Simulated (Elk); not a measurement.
**Convergence study of the k-point mesh at a smearing width of 0.05 eV for Mo (Im-3m, 1 atom in the cell)**

```yaml
crystal:
  lattice:
    - [-1.56713, 1.56713, 1.56713]
    - [1.56713, -1.56713, 1.56713]
    - [1.56713, 1.56713, -1.56713]
  atoms:
    - { symbol: Mo, position: [0.00000, 0.00000, 0.00000] }
```

Level of theory: LDA (PW92), all-electron FP-LAPW, Elk's shipped species files, APW+lo basis with extra local orbitals (Elk).

Base settings: rgkmax = 7.5; swidth = 0.00367493 Ha; ngridk = 9 9 9; gmaxvr = 14 1/bohr; nxlo = 2; lorbcnd = true; lmaxi = 3; maxscl = 100.

In this ladder: swidth = 0.00183747 Ha.

Only quantities that move along the ladder and can be compared are tabulated.

The starting cell has typed, rounded lattice constants, without a prior relaxation at this level. Its lattice was rescaled by up to half a per cent. Spin polarisation is off. Values depend on the basis (sphere radii, cutoffs, local orbitals), which need not be converged.

```tsv
ngridk	free energy less the last step's (meV/atom)
5 5 5	-30.98
6 6 6	-68.03
8 8 8	20.79
9 9 9	-19.14
11 11 11	21.00
13 13 13	-4.44
16 16 16	-5.10
19 19 19	-1.25
24 24 24	-1.18
29 29 29	0.00
```

Coarsest ngridk that holds the free energy within 2 meV/atom: not settled: the last two steps still differ by 1.2 meV/atom, over half the tolerance, so the ladder does not show it.

Two neighbours can agree and both be off: 13 13 13 and 16 16 16 differ by 0.66 meV/atom in the free energy, yet lie 4.44 and 5.10 meV/atom below the last step.
